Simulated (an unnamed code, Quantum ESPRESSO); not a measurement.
A Quantum ESPRESSO input for a self-consistent single point of YSb (Fm-3m, 2 atoms in the cell) (DFT, LDA (PZ), plane waves, GBRV 1.5 ultrasoft (LDA) pseudopotentials):

```fortran
&CONTROL
   calculation = 'scf'
   prefix = 'run'
   outdir = './tmp'
   pseudo_dir = './'
   tprnfor = .true.
   tstress = .true.
/
&SYSTEM
   ibrav = 2
   celldm(1) = 11.50342055
   nat = 2
   ntyp = 2
   ecutwfc = 40
   ecutrho = 320
   occupations = 'smearing'
   smearing = 'fermi-dirac'
   degauss = 0.0073499
/
&ELECTRONS
   conv_thr = 1.0e-11
   mixing_beta = 0.7
/
ATOMIC_SPECIES
Y     88.9058  y_lda_v1.4.uspp.F.UPF
Sb   121.7600  sb_lda_v1.4.uspp.F.UPF
ATOMIC_POSITIONS {crystal}
Y     0.50000000    0.50000000    0.50000000
Sb    0.00000000    0.00000000    0.00000000
K_POINTS {automatic}
12 12 12  0 0 0
```

Problem. Give the unnamed-code input for the same structure, mesh, smearing and functional.

Solution. One input that does it (others would too):

Unnamed-code input:
```yaml
# YSb
crystal:
  lattice:
    - [0.000000, 3.043674, 3.043674]
    - [3.043674, 0.000000, 3.043674]
    - [3.043674, 3.043674, 0.000000]
  atoms:
    - { symbol: Y, position: [0.500000, 0.500000, 0.500000] }
    - { symbol: Sb, position: [0.000000, 0.000000, 0.000000] }
basis:
  ecutwfc: 420.0
kpoints:
  mp_grid: { grid: [12, 12, 12] }
hamiltonian:
  xc: lda
  pseudopotentials: { paw: { folder: ./paw }, kind: paw }
scf:
  occupations: { method: fermi_dirac, width: 0.1 }
output:
  forces: true
  eigenvalues: true
  stress: true
```

Basis, cutoffs, solver keys and any potentials are the target program's own. This input uses DFT, LDA (PW92), plane waves, PAW files made with PBE. LDA parametrisations can differ slightly between programs. Both were run: pressure -0.98 GPa in Quantum ESPRESSO and -0.93 in the unnamed code. The unnamed code's pressure is the one without its finite-basis correction.

On Quantum ESPRESSO: the starting cell comes from a database of computed structures (which also holds hypothetical and non-ambient phases and stackings), without a prior relaxation at this level. For this run, on top of that: lattice scaled by 0.98.

On the unnamed code: the starting cell comes from a database of computed structures (which also holds hypothetical and non-ambient phases and stackings), without a prior relaxation at this level. For this run, on top of that: lattice scaled by 0.98.
